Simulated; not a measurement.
Input:

```
CELL_PARAMETERS angstrom
      0.11411     3.12027     3.12027
      3.12027     0.11411     3.12027
      3.12027     3.12027     0.11411
ATOMIC_POSITIONS crystal
  Pb 0.00000 0.00000 0.00000
  Se 0.50000 0.50000 0.50000
```

All values below come from PBEsol with spin-orbit coupling, rigid bands (plane waves, PAW). Condition of this run: uniaxial stress along [111] of -2 GPa (compression positive) (the target of the relaxation). Cell: cell and atoms relaxed with PBEsol, then loaded as said.

Q: Is this a good metal at this level?

A: No. No gap shows, though real PbSe is a semiconductor. The Fermi pockets are so small that the 12×12×12 k-mesh gives only rough values (every second point alone shows a gap): N(E_F) is about 0.038 states/eV a cell at 300 K and the Drude plasma energy along the best axis is about 0.41 eV, far under that of a simple or noble metal.
